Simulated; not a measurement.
Cubic anti-perovskite Mn3GeN: pressure series

Take Mn3GeN in the anti-perovskite structure (space group Pm-3m, No. 221; ferromagnetic in a low-moment state, about 0.75 μB per Mn; an idealised cubic cell of a known compound) as the base.

```xyz
5
Lattice="3.7646 0.0000 0.0000 0.0000 3.7646 0.0000 0.0000 0.0000 3.7646" Properties=species:S:1:pos:R:3 pbc="T T T"
Ge     0.0000     0.0000     0.0000
N      1.8823     1.8823     1.8823
Mn     0.0000     1.8823     1.8823
Mn     1.8823     1.8823     0.0000
Mn     1.8823     0.0000     1.8823
```

Cell and atoms are relaxed at each pressure.

Level of theory: PBE (plane waves to 420 eV, PAW, no spin-orbit coupling).

Notes on the quantities. enthalpy: H = E + PV relative to the base's energy.

| case | density | enthalpy |
|---|---|---|
| base | 7.83 g/cm³ | – |
| pressure −2 GPa | 7.76 g/cm³ | -0.13 eV/atom |
| pressure −1 GPa | 7.79 g/cm³ | -0.07 eV/atom |
| pressure 0.3 GPa | 7.84 g/cm³ | +0.02 eV/atom |
| pressure 0.7 GPa | 7.85 g/cm³ | +0.05 eV/atom |
| pressure 1.5 GPa | 7.88 g/cm³ | +0.10 eV/atom |
| pressure 3 GPa | 7.93 g/cm³ | +0.20 eV/atom |
| pressure 5 GPa | 7.99 g/cm³ | +0.33 eV/atom |
| pressure 7.5 GPa | 8.07 g/cm³ | +0.49 eV/atom |
| pressure 10 GPa | 8.14 g/cm³ | +0.65 eV/atom |

Antiferromagnetic orders and states with larger Mn moments, which the real material may have, were not ruled out; they would change the densities. Load acts through the strain it causes; cell and atoms are relaxed under it. No phonon test of stability was made. Competing high-pressure phases were not computed.

The program is a code for electronic structure.
